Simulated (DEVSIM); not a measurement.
**In0.49Ga0.51P p-i-n diode**

System: In0.49Ga0.51P p-i-n diode, at 400 K.

| layer (left to right) | material | thickness (μm) | Nd (cm⁻³) | Na (cm⁻³) | τn (s) | τp (s) |
|---|---|---|---|---|---|---|
| 1 | In0.49Ga0.51P | 0.210 | - | 5.1e17 | 5.7e-8 | 5.7e-8 |
| 2 | In0.49Ga0.51P | 0.370 | 6.3e14 | - | 5.7e-8 | 5.7e-8 |
| 3 | In0.49Ga0.51P | 4.90 | 3.3e17 | - | 5.7e-8 | 5.7e-8 |

Left contact: ohmic. Right contact: ohmic. Voltage is applied to the left contact. Recombination: SRH at mid-gap, radiative. Mobility is μmin + (μ − μmin)/(1 + (N/Nref)^α).

This is a model device: material constants are rounded textbook-type values typed into the input, and sizes, dopings and lifetimes were drawn at random. Values at 300 K; Nc and Nv go as T^1.5, mobilities as T to minus their exponent, the gap by Varshni's rule with the affinity fixed.

| parameter | In0.49Ga0.51P |
|---|---|
| gap (eV) | 1.89 |
| affinity (eV) | 4 |
| permittivity | 11.8 |
| Nc (cm⁻³) | 9e17 |
| Nv (cm⁻³) | 1.3e19 |
| μn (cm²/Vs) | 1500 |
| μp (cm²/Vs) | 80 |
| μn,min | 400 |
| μp,min | 15 |
| Nref,n | 2e16 |
| Nref,p | 1.5e17 |
| αn | 0.7 |
| αp | 0.8 |
| T exponent of μn | 1.66 |
| T exponent of μp | 2 |
| B (cm³/s) | 1e-10 |
| Varshni α (eV/K) | 0.0005 |
| Varshni β (K) | 250 |

Simulated with DEVSIM: 1D drift-diffusion, Boltzmann statistics, complete ionisation; no tunnelling, impact ionisation, image-force lowering or self-heating.

The potential step across the device at zero bias is 1.673 V and the dark forward voltage at 1 A/cm² is 1.305 V. The dark forward voltage at 100 A/cm² is 1.469 V.

Dark reverse current:

```tsv
V (V)	J (A/cm²)
-0.10	-5.3e-11
-0.25	-1.0e-10
-0.50	-1.7e-10
-0.75	-2.2e-10
-1.00	-2.6e-10
-1.50	-3.2e-10
-2.00	-3.7e-10
-2.50	-4.0e-10
-3.25	-4.4e-10
-4.00	-4.7e-10
-5.00	-5.1e-10
```

Dark forward current:

(V (V), J (A/cm²)): (0.05, 5.4e-11); (0.10, 1.6e-10); (0.15, 3.9e-10); (0.25, 1.9e-9); (0.30, 4.1e-9); (0.35, 8.9e-9); (0.40, 1.9e-8); (0.45, 4.1e-8); (0.50, 9.0e-8); (0.60, 4.3e-7); (0.65, 9.3e-7); (0.70, 2.1e-6); (0.75, 4.6e-6); (0.80, 1.0e-5); (0.90, 5.8e-5); (0.95, 0.00015); (1.00, 0.00040); (1.05, 0.0012); (1.10, 0.0039); (1.20, 0.054); (1.25, 0.21); (1.30, 0.87); (1.35, 3.6); (1.40, 15); (1.45, 60); (1.55, 700); (1.60, 1600); (1.65, 3100)
